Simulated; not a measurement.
**Carrier properties of AlAs (F-43m)**

Given:

```
AlAs
1.0
    0.00000     2.83740     2.83740
    2.83740     0.00000     2.83740
    2.83740     2.83740     0.00000
Al As
1 1
Cartesian
  0.00000   0.00000   0.00000
  4.25611   4.25611   4.25611
```

These are HSE06, rigid bands (plane waves, PAW, scalar-relativistic) values and carry that method's errors. How the cell was made: cell and atoms relaxed with PBEsol.

```json
{
  "band_gap": "2.09 eV",
  "electron conductivity mass (300 K, dilute)": "0.32 mₑ",
  "effective density of states N_c (300 K)": "1.6e19 cm⁻³",
  "density_of_states_mass_electrons": "0.74 mₑ",
  "Seebeck coefficient, n-type 1e19 cm⁻³, 300 K": "-260 μV/K",
  "best n-type power factor at 300 K for τ = 10 fs (best axis; densities from 1e16 to 1e21 cm⁻³ tried, whether or not they can be reached)": "7.9 μW/(cm·K²) at 3e19 cm⁻³, practically the same at 1e20 cm⁻³ (coarse density steps; the maximum lies between)"
}
```

Rigid bands; masses and Seebeck coefficients take one relaxation time τ for all states and one kind of carrier; polarons and phonon drag are left out. Spin-orbit coupling is left out. Geometry: cell and atoms relaxed with PBEsol.
